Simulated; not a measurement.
Start from BaMoO3 in the cubic perovskite structure (space group Pm-3m, No. 221; a = 4.0093 Å; a cell from a computed database, its experimental status unchecked).

The other end (x = 1) is BeMoO3 in the cubic perovskite structure (space group Pm-3m, No. 221; a hypothetical phase, not in the database extracts checked): 11.37 Å³/atom, gap zero; this end may not be an ambient phase.

Calculations: Kohn–Sham DFT with the PBEsol functional, run with PAW and 420 eV plane waves, no spin-orbit coupling.

For the base:

The shortest interatomic distance is 3.788 bohr, the largest site moment is 0.00 μB and the magnetic state is not spin-polarised. The band gap is zero.

One thing is altered: Be replaces 50.0 % of the Ba, ordered in a cell of 10 atoms (starting symmetry P4/mmm) and fully relaxed.

Tabulated Pauling electronegativity and covalent radius: Ba 0.89, 2.15 Å; Be 1.57, 0.96 Å.

Starting cell:

```xyz
10
Lattice="-3.9290 0.0000 0.0000 0.0000 -3.9290 0.0000 0.0000 0.0000 7.8579" Properties=species:S:1:pos:R:3 pbc="T T T"
Ba    -1.9645    -1.9645     1.9645
Be    -1.9645    -1.9645     5.8935
Mo     0.0000     0.0000     0.0000
Mo     0.0000     0.0000     3.9290
O      0.0000    -1.9645     0.0000
O      0.0000    -1.9645     3.9290
O     -1.9645     0.0000     0.0000
O     -1.9645     0.0000     3.9290
O      0.0000     0.0000     1.9645
O      0.0000     0.0000     5.8935
```

Problem. Predict the new shortest interatomic distance, largest site moment, magnetic state and band gap.

Solution. The shortest interatomic distance falls by 0.2187 bohr (3.788 bohr → 3.570 bohr); the largest site moment goes from zero to 0.49 μB, and sits on Be, not on Mo (0.03 μB); the magnetic state becomes ferromagnetic (base: not spin-polarised); the band gap stays zero.

The magnetic state is the one reached from the starting moments; the real material's order can differ, and small cells can't hold many antiferromagnetic ones. These are small ordered cells, not random alloys; other orderings at the same x differ. No phonon test of stability was made. No Hubbard U is applied, and correlation can decide whether such a compound is a metal. Spin-polarised in the final run: BaBeMo2O6; the other runs are not. Many cubic perovskites are stable only at high temperature; tilts and polar distortions were not tested. In this hypothetical mixed cell, symmetry holds Be at the centre of a site far too large for it (nearest Be–O 2.75 Å), and the moment was found only for that structure.
